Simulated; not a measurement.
A computed series for LiCl: response to strain

Base system: LiCl in the rock salt structure (space group Fm-3m, No. 225).

```xyz
2
Lattice="0.0000 2.5752 2.5752 2.5752 0.0000 2.5752 2.5752 2.5752 0.0000" Properties=species:S:1:pos:R:3 pbc="T T T"
Li     0.0000     0.0000     0.0000
Cl     2.5752     2.5752     2.5752
```

Cartesian axes are those of the cell as printed.

Strains are applied to the cell and any free atomic positions relax; under biaxial strain the out-of-plane vector relaxes too.

Computed with PBE/PAW, scalar-relativistic without spin-orbit coupling.

| biaxial strain, plane normal [111], relaxed out of plane (%) | out-of-plane strain (%) |
|---|---|
| 0 | 0.00 |
| 0.42 | -0.21 |
| 0.83 | -0.39 |
| 1.25 | -0.59 |
| 1.67 | -0.79 |
| 2.08 | ? |
| 2.5 | -1.17 |

Problem. Fit ε⊥ = −νε + γε² (strains in %) to the rows shown and predict the withheld row.

Solution. Least squares on the printed values gives ν = 0.48 (the biaxial Poisson response) and γ = 0.005 (largest residual 0.01 %); this predicts -0.98 %, and the run gives -0.97 %, in agreement.

No phonon test of stability was made.
